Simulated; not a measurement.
Start from ScAl$_{3}$ in the Cu3Au type structure (space group Pm-3m, No. 221; a = 4.107 Å; relaxed with 0.1 eV smearing). Axes: x, y, z lie along the cube axes.

Calculations: PBE, scalar-relativistic without spin-orbit coupling.

The change: uniaxial strain ε_xx = +1.66 %, all other strain components held at zero; the atoms relax in the strained cell.

Q: Predict the stress tensor and what it implies for the stiffness.

A: Stress of the strained cell less that of the base (GPa, compression positive):
```
   -2.8     0.0     0.0
    0.0    -0.6     0.0
    0.0     0.0    -0.6
```

Then −Δσ_ii/ε with ε = 0.0166 gives secant stiffness values (nonlinear terms included at this strain): C11 ≈ 171 GPa, C12 ≈ 37 GPa and C13 ≈ 37 GPa.

Whether these cells are dynamically stable was not tested. All final runs are without spin polarisation.
